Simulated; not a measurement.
Lattice thermal conductivity (direction average) of InP (zinc blende, F-43m) from a three-phonon Boltzmann calculation with natural isotopes, PBE density-functional theory (plane waves, PAW); third-order constants from a 54-atom supercell out to 5.5 Å, harmonic mesh 6×6×6, k mesh 6×6×6, scattering mesh 15×15×15. Dynamical quadrupoles are not included, which affects long acoustic waves in this non-centrosymmetric crystal.

| T (K) | κ (W/m/K) |
|---|---|
| 200 | 139 |
| 250 | 110 |
| 300 | 91.3 |
| 400 | 68.4 |
| 500 | 54.7 |
| 600 | 45.6 |
| 800 | 34.2 |
| 1000 | ? |

Problem. Fit a power law y = A x^b to κ (y) against T (x) over the rows shown, predict the withheld row, and say how far to trust it.

Solution. With u = ln x and v = ln y, the means are 5.973 and 4.247, Σ(u−ū)(v−v̄) = -1.490 and Σ(u−ū)² = 1.476, so the slope is -1.01 and the intercept 10.27. The largest residual of the fit is 0.93. At x = 1000 it predicts 27.2; the computed value is 27.4, so the extrapolation misses by -0.2 (-0.7 %). The form of the fit is imposed, not derived, and one withheld row is a single test of it.

The result is for a perfect infinite crystal and omits four-phonon processes.

The crystal is held in this phase throughout; melting and phase transitions are not modelled.

The program is a first-principles code.
